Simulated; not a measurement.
AlSb in the zinc blende structure, quasi-harmonic lattice dynamics with LDA. Dynamical quadrupoles are not included, which affects long acoustic waves in this non-centrosymmetric crystal. Spin-orbit coupling is not included.

```
T (K)  α_L (10⁻⁶/K)  C_P (J/mol/K)  bulk modulus B_T (GPa)     γ
-----  ------------  -------------  ----------------------  ----
150             2.1              ?                    55.1  0.33
350             4.5              ?                    53.6  0.54
500             5.0           48.4                    52.5  0.57
600             5.3           49.0                    51.7  0.58
650             5.4           49.2                    51.4  0.59
750             5.6           49.5                    50.6  0.60
800             5.6           49.6                    50.2  0.60
850             5.7           49.7                    49.9  0.60
```

Q: What belongs in the gaps?

A: 
- 150, C_P (J/mol/K): 36.2
- 350, C_P (J/mol/K): 46.7

The crystal is held in this phase throughout; melting and phase transitions are not modelled.
